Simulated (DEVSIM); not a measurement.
Structure: Mo/Ta2O5/n-GaAs capacitor, at 250 K.

```tsv
layer (left to right)	material	thickness (nm)	Nd (cm⁻³)
1	Ta2O5	7.80	-
2	GaAs	5100	1.6e16
```

Metal gate on the left, work function 4.6 eV. Fixed charge at the semiconductor interface 1.9e11 cm⁻² (in units of +e); interface traps 6.7e10 cm⁻² eV⁻¹, uniform in energy, neutral level at 0.3 of the gap above the valence band.

The device is made up for the run: typed textbook-type constants, with dimensions and the other settings drawn at random. Values at 300 K; Nc and Nv go as T^1.5, mobilities as T to minus their exponent, the gap by Varshni's rule with the affinity fixed.

```tsv
parameter	Ta2O5	GaAs
gap (eV)	4.4	1.424
affinity (eV)	3.3	4.07
permittivity	24	12.9
Nc (cm⁻³)	-	4.7e17
Nv (cm⁻³)	-	9e18
Varshni α (eV/K)	-	0.000541
Varshni β (K)	-	204
```

DEVSIM, 1D Poisson equation in equilibrium, Boltzmann statistics, complete ionisation; no quantum confinement or tunnelling. Metal contacts follow the ideal Schottky-Mott rule: no Fermi-level pinning, no interface dipoles.

The temperature was swept, all else fixed.

```
temperature (K)  minimum of the low-frequency capacitance (μF/cm²)  threshold voltage (band bending 2φF) (V)  flat-band voltage (V)
---------------  -------------------------------------------------  ----------------------------------------  ---------------------
250                                                         0.0465                                     -0.83                   0.46
300                                                         0.0486                                     -0.77                   0.44
350                                                         0.0500                                     -0.71                   0.41
400                                                         0.0523                                     -0.65                   0.39
450                                                     (withheld)                                (withheld)                   0.37
500                                                         0.0584                                     -0.53                   0.34
```

Question: Complete the blanks.

Answer: 
- 450, minimum of the low-frequency capacitance (μF/cm²): 0.0556
- 450, threshold voltage (band bending 2φF) (V): -0.59
